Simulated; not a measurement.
The reference is BaHfO3 in the cubic perovskite structure (space group Pm-3m, No. 221; a = 4.158 Å).

It is then changed as follows: a negative pressure, −1 GPa.

Levels (PAW): PBEsol (420 eV, without spin-orbit coupling); PBEsol+SOC (420 eV, with spin-orbit coupling).

The geometry is relaxed with PBEsol.

| Quantity | Value |
|---|---|
| PBEsol lowest conduction level above the VBM at special points | Γ 3.57 eV; X 4.05 eV; R 6.09 eV; M 6.30 eV |
| PBEsol smallest direct gap | 3.66 eV |

Question: Predict the lowest conduction level above the VBM at special points, smallest direct gap and electron mass from PBEsol+SOC.

Answer: The lowest conduction level above the VBM at special points becomes Γ 3.49 eV; X 4.04 eV; R 6.05 eV; M 6.20 eV (PBEsol: Γ 3.57 eV; X 4.05 eV; R 6.09 eV; M 6.30 eV); the smallest direct gap shrinks by 0.16 eV (3.66 eV → 3.50 eV); the electron mass (degenerate bands, along [100]) comes out as 0.33, 0.77 mₑ (at Γ).

Single points use the geometry relaxed with PBEsol. The spin-orbit shifts are approximate. Spin-orbit coupling, missing from the scalar runs, can matter with Hf. Load acts through the strain it causes; cell and atoms are relaxed under it. Effective masses come from finite differences of ±0.01 Å⁻¹. No phonon test of stability was made. The base started in P4mm and relaxed to Pm-3m at this level.
